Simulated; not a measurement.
# A self-consistent single point of the (110) slab of Co (cut from a double-hcp parent with four-layer stacking, space group no. 194, not from ordinary hcp Co; 20 atoms in the cell) with the program

Method: PBE, PAW files (plane waves).

Input as run:

Input:
```yaml
# Co
crystal:
  lattice:
    - [4.355733, 0.000000, 0.000000]
    - [0.000000, 8.233009, 0.000000]
    - [0.000000, 0.000000, 16.941100]
  atoms:
    - { symbol: Co, position: [0.250000, 0.000000, 0.354168], spin: 3.0 }
    - { symbol: Co, position: [0.250000, 0.500000, 0.354168], spin: 3.0 }
    - { symbol: Co, position: [0.583333, 0.750000, 0.354168], spin: 3.0 }
    - { symbol: Co, position: [0.916667, 0.250000, 0.354168], spin: 3.0 }
    - { symbol: Co, position: [0.750000, 0.000000, 0.427080], spin: 3.0 }
    - { symbol: Co, position: [0.750000, 0.500000, 0.427080], spin: 3.0 }
    - { symbol: Co, position: [0.083333, 0.750000, 0.427080], spin: 3.0 }
    - { symbol: Co, position: [0.416667, 0.250000, 0.427080], spin: 3.0 }
    - { symbol: Co, position: [0.250000, 0.000000, 0.499997], spin: 3.0 }
    - { symbol: Co, position: [0.250000, 0.500000, 0.499997], spin: 3.0 }
    - { symbol: Co, position: [0.583333, 0.750000, 0.499997], spin: 3.0 }
    - { symbol: Co, position: [0.916667, 0.250000, 0.499997], spin: 3.0 }
    - { symbol: Co, position: [0.750000, 0.000000, 0.572914], spin: 3.0 }
    - { symbol: Co, position: [0.750000, 0.500000, 0.572914], spin: 3.0 }
    - { symbol: Co, position: [0.083333, 0.750000, 0.572914], spin: 3.0 }
    - { symbol: Co, position: [0.416667, 0.250000, 0.572914], spin: 3.0 }
    - { symbol: Co, position: [0.250000, 0.000000, 0.645832], spin: 3.0 }
    - { symbol: Co, position: [0.250000, 0.500000, 0.645832], spin: 3.0 }
    - { symbol: Co, position: [0.583333, 0.750000, 0.645832], spin: 3.0 }
    - { symbol: Co, position: [0.916667, 0.250000, 0.645832], spin: 3.0 }
kpoints:
  mp_grid: { grid: [5, 3, 1] }
hamiltonian:
  xc: pbe
  pseudopotentials: { paw: { folder: ./paw }, kind: paw }
magnetization:
  spin_polarized: true
efield:
  axis: 3
  dipole_correction: true
scf:
  occupations: { method: fermi_dirac, width: 0.05 eV }
output:
  forces: true
  eigenvalues: true
```

Output (repeated stretches shortened):

```
WARN basis.ecutwfc = 420 eV, the default
WARN dft: RAYON_NUM_THREADS=1 ignored (pool sized by the plan → 1); use --threads N
Pseudopotentials: kind: paw
Pseudopotential: Co, paw, valence charge 17
Crystal: 20 atoms, lattice volume = 607.521 Å³
Basis set: ecut = 420 eV, 11885 PW (Γ), exchange–correlation on 60×120×240 points (8 copies of the dense FFT grid, shifted against one another)
Bands: 240, of which v1, the nominal top of the filled ones, is band 170 counted from 1 (169 counted from 0)
Symmetry: 4 space group operations
k-points: 6 of 15
Initial density: superposition of atomic densities (neutral atoms: chi_scale 0, normalization atom)
Starting moments: Σ|m| = 60 μB on 20 of 20 sites
Initial wavefunctions: pseudopotential atomic-orbital guess
Eigensolver: davidson (1 slots, spin channels one after the other)
Functional: x = pbe(κ = 0.804, μ = 0.2195149727645171), c = pbe(β = 0.06672455060314922)
SCF iter   1: F=—  HF=-102506.196956 eV  |F-HF|=—  |Δ(HF+E_count)|=         —  Δρ=7.04e-2 (↑7.04e-2 ↓5.47e-2)  dr2=3.78e1  dr2_m=2.02e1  M=40.572 μB ∫|m|=41.859 μB  β_m=0.93  ethr=3.10e-3  p=0.000 e·Å  D=4.25e-9 V/Å  ΔV_dip=-0.00 eV  [...]
Mixer restart at iter 1: flushing history
all-band conjugate gradients solve this SCF's bands
efield: sawtooth ramp at fractional position 0.9500 (placed from the atoms, in the widest stretch of the axis that holds none …
preconditioner: auto → LDOS
spin=Collinear: LDOS preconditioning applied to the charge; magnetization (m = ρ↑ − ρ↓) channel mixes plain (no charge-response kernel on spin).
   [... lines left out ...]
SCF iter  15: F=—  HF=-102511.321858 eV  |F-HF|=—  |Δ(HF+E_count)|=   1.10e-8  Δρ=7.08e-7 (↑3.52e-7 ↓7.08e-7)  dr2=1.90e-9  dr2_m=1.09e-9  M=36.187 μB ∫|m|=39.041 μB  β_m=0.70  ethr=3.19e-11  p=0.000 e·Å  D=1.11e-6 V/Å  ΔV_dip=-0.00 eV  [...]
SCF iter  16: F=-102511.321858 eV  HF=-102511.321858 eV  |F-HF|=1.53e-8  |Δ(HF+E_count)|=   2.59e-8  Δρ=1.57e-6 (↑1.89e-7 ↓1.57e-6)  dr2=1.80e-8  dr2_m=2.85e-9  M=36.187 μB ∫|m|=39.041 μB  ethr=1.00e-12  p=0.000 e·Å  D=1.02e-6 V/Å  ΔV_dip=-0.00 eV  [...]
WARN: efield: at this solve's end the planar-averaged density reaches 3.90e-5 e/Å³ inside the ramp window [0.8910, 0.1090] (bound 1e-5 e/Å³) …
SCF 1 converged in 16 iterations: F = -102511.321858 eV  dr2 = 1.80e-8
SCF converged after 16 iterations
Magnetization: 36.1872 μB (188.0936 up, 151.9064 down)
Absolute magnetization: 39.0692 μB (∫|ρ↑−ρ↓|, with the PAW one-centre terms)
Spin contamination: 0.6858 ħ² per cell (⟨S²⟩ above its minimum at these occupations)
Per-site moments (μB) at R_I (Å): [(1.956584555064787, 1.0190827646587506), (1.9565845550647878, 1.0190827646587506), (1.9946005162610063, 1.0190827646587506), (1.9946005162610065, 1.0190827646587506), (1.761525288945136, 1.0191177056775), [...]
Free energy (F): -102511.321858 eV
Harris-Foulkes:  -102511.321858 eV  (|F-HF|=1.53e-8)
Internal energy: -102511.090146 eV  (E = F + TS)
E sigma→0 (E₀):  -102511.206002 eV
Entropy (-TS):   -0.231712 eV (-11.586 meV/atom)
Fermi energy:    4.031539 eV
Dipole field:    D = -0.000003 V/Å  (p = -0.000011 e·Å, saw-weighted, corrected)
Work function:   Φ+ = 4.3827 eV   Φ− = 4.3827 eV
Levels:          The Fermi level and band energies are counted from a zero that moves with the ramp; work functions are not
Vacuum region:   at the solve's end the planar-averaged density reaches 3.90e-5 e/Å³ inside the ramp window [0.8910, 0.1090] (bound 1e-5 e/Å³)
--- Per-component energies (eV) ---
  E_band       = -9852.898581
  E_kinetic    = 5797.220110
  E_local      = -391286.783558  (includes V_loc(G=0)·N_el)
  E_nonlocal   = 8711.622188
  E_hartree    = 190187.747250
  E_xc         = -1816.125983
  E_vxc        = -2334.997308  (∫ρ·V_xc dr)
  E_paw        = -31449.673777  (= ΣΔE_a)
  E_vpaw       = -11115.440515  (= ΣTr[D̂ρ^β])
  E_aug_tail   = -0.000255  (compensation charges beyond the density's cutoff)
  E_efield     = 0.000000  (sawtooth field / dipole correction)
  E_vefield    = -0.000000  (∫n·V_field dr)
  E_ewald      = 117344.903879
  E_smearing   = -0.231712  (= −TS)
  E_closure    = -0.000000  (closes the sum)
  Σ components = -102511.321858   (vs F -102511.321858, Δ=0.00e0)
--- Forces (eV/Å), atoms counted from 1 ---
  atom   1  Co     0.00000000     0.00000000     0.98004549
  atom   2  Co     0.00000000     0.00000000     0.98004549
   [... lines left out ...]
  atom  16  Co    -0.10880302     0.00000000     0.66456458
  atom  17  Co     0.00000000    -0.00000000    -0.98045457
  atom  18  Co     0.00000000     0.00000000    -0.98045457
  atom  19  Co    -0.15877851     0.00000000    -0.56137979
  atom  20  Co     0.15877851    -0.00000000    -0.56137979
  max |Σ_I F_I| component: 1.01e-5 eV/Å
--- Band table (eV; the first three rows and the last of 12) ---
  k-point 0 ↑: bands = ["-92.2157", "-92.2132", "-92.1688", "-92.1670", "-92.1669", "-92.1656", "-92.1155", "-92.1152", "-92.1042", "-92.1028", "-92.0928", "-92.0925", "-92.0841", "-92.0822", "-92.0601", "-92.0567", "-92.0477", "-92.0463", [...]
  k-point 1 ↑: bands = ["-92.2151", "-92.2139", "-92.1683", "-92.1674", "-92.1667", "-92.1660", "-92.1154", "-92.1152", "-92.1039", "-92.1032", "-92.0928", "-92.0926", "-92.0836", "-92.0826", "-92.0592", "-92.0575", "-92.0474", "-92.0467", [...]
  k-point 2 ↑: bands = ["-92.2149", "-92.2129", "-92.1683", "-92.1667", "-92.1667", "-92.1655", "-92.1145", "-92.1139", "-92.1040", "-92.1023", "-92.0958", "-92.0915", "-92.0851", "-92.0820", "-92.0613", "-92.0572", "-92.0481", "-92.0465", [...]
  k-point 5 ↓: bands = ["-90.0212", "-90.0198", "-89.9711", "-89.9710", "-89.9623", "-89.9608", "-89.9538", "-89.9490", "-89.9376", "-89.9361", "-89.9349", "-89.9311", "-89.7979", "-89.7977", "-89.7973", "-89.7971", "-89.7264", "-89.7262", [...]
```

The run converged in 16 iterations.

The starting cell comes from a database of computed structures (which also holds hypothetical and non-ambient phases and stackings), without a prior relaxation at this level. The slab is cut from that crystal, and its faces are unrelaxed. Its lattice was rescaled in the plane by a random factor within 2.5 % of one. The magnetic order is the one reached from the typed start; others were not searched systematically.

These are the values that this program gave, and no reference: magnetic slabs can end in a higher state.

Cost on one core of a shared machine: roughly 3 min.
